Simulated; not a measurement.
# W2C: response to strain

Base system: W₂C (space group P-3m1, No. 164).

```
CELL_PARAMETERS angstrom
      3.03475     0.00000     0.00000
     -1.51737     2.62817     0.00000
      0.00000     0.00000     4.65634
ATOMIC_POSITIONS crystal
  C  0.00000 0.00000 0.00000
  W  0.33333 0.66667 0.25517
  W  0.66667 0.33333 0.74483
```

Cartesian axes are those of the cell as printed.

Strains are applied to the cell and any free atomic positions relax; under biaxial strain the out-of-plane vector relaxes too.

Level of theory: PBE-D3(BJ), PAW, 420 eV (scalar-relativistic without spin-orbit coupling).

Notes on the quantities. pressure: mean of the normal stresses, compression positive.

```csv
case,shortest interatomic distance,pressure,space group
base,2.117 Å,0.0 GPa,P-3m1 (No. 164)
"biaxial strain −3.70 %, plane normal [001], relaxed out of plane",2.109 Å,10.5 GPa,P-3m1 (No. 164)
"biaxial strain −0.90 %, plane normal [001], relaxed out of plane",2.114 Å,2.5 GPa,P-3m1 (No. 164)
"biaxial strain −0.80 %, plane normal [001], relaxed out of plane",2.115 Å,2.2 GPa,P-3m1 (No. 164)
"biaxial strain +1.25 %, plane normal [001], relaxed out of plane",2.123 Å,-3.6 GPa,P-3m1 (No. 164)
isotropic strain −1.47 %,2.092 Å,16.3 GPa,P-3m1 (No. 164)
isotropic strain +1.75 %,2.146 Å,-15.4 GPa,P-3m1 (No. 164)
isotropic strain +3.54 %,2.173 Å,-27.2 GPa,P-3m1 (No. 164)
uniaxial strain ε_xx = +0.46 %,2.117 Å,-1.4 GPa,C2/m (No. 12)
uniaxial strain ε_yy = +1.39 %,?,?,C2/m (No. 12)
```

Problem. Some entries are withheld; estimate them.

Solution. 
- uniaxial strain ε_yy = +1.39 %, shortest interatomic distance: 2.121 Å
- uniaxial strain ε_yy = +1.39 %, pressure: -4.2 GPa

Without a gap, meshes like the base's 18×18×10 leave anisotropic stresses uncertain by several tenths of a GPa, and small strain energies with them. Whether these cells are dynamically stable was not tested. All final runs are without spin polarisation.
